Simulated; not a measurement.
Consider Mg2Si (space group Fm-3m, No. 225; a = 6.3381 Å).

Method: Kohn–Sham DFT with the r2SCAN functional, run with PAW and 500 eV plane waves, spin-orbit coupling left out.

Base values:

| Property | Result |
|---|---|
| Valley order | X along ⟨100⟩ 0.45 eV; L along ⟨111⟩ 1.76 eV |

Now apply this change: 0.446 holes added to each cell, a density of 7.0×10^21 cm⁻³, with a uniform compensating background at fixed cell and a 300 K Fermi–Dirac width.

Problem. Estimate the effect on the valley order.

Solution. The valley order (the lowest conduction-band minima on the path, energy above the VBM, named in the base's zone) changes from X along ⟨100⟩ 0.45 eV; L along ⟨111⟩ 1.76 eV to X along ⟨100⟩ 0.69 eV; L along ⟨111⟩ 1.88 eV.

Charged cell with a jellium background: band edges are those of the host's band count, energies are not comparable with the neutral cell, and many-body gap narrowing is missing. The levels and masses belong to the bands next to the band gap. Stability against distortions was not tested.
